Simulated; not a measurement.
Functionals compared on O on the 1x1 (101) surface of tetragonal ZrO2 (a metastable polymorph) (cut with top plane O), one in a 2x1 cell, started at the site 'over Zr at depth 1.0 Å', in the program (plane waves, PAW). The structure was relaxed with PBE; the other rows are single points on it, each with its references at the same level. Cutoff 420 eV (500 eV for r2SCAN). The points keep PBE's geometry, so the relaxation of a polaron and the settling of charge on one site are left out. HSE06 used the coarser mesh 2x3x1.

Set-up: 37 atoms, 7.6 Å thick at the start under the adsorbate (thin: gaps and levels are the slab's own); mesh 3x3x1; 0.01 eV smearing; dipole correction on; 16 atoms held, the rest relaxed; symmetry of the start imposed; spin-polarised, ending with about 2.0 μB a cell; orders that need a larger cell were not tried, no spin-orbit, no U, no dispersion correction. These notes are the PBE run's. RPBE: The program's check for a lower electronic state was not made. r2SCAN: The program's check for a lower electronic state was not made. HSE06: The program's check for a lower electronic state was not made. The state compared is a triplet O adatom held at a symmetric site. On oxides like this one, O usually binds more strongly as a closed-shell peroxide with a surface O, which is not among these rows, so the energies are not those of the most stable adsorbed O. Adsorption energies are against ½ O2(g). A negative adsorption energy means that the adsorbate is more stable on the surface than in its reference.

| functional | adsorption energy (eV) | magnetic moment of the cell (μB) |
|---|---|---|
| PBE | 1.65 | 2.00 |
| RPBE | 1.73 | 2.00 |
| r2SCAN | 1.62 | 2.00 |
| HSE06 | 2.01 | 2.00 |

The program is a quantum-chemistry and plane-wave code.
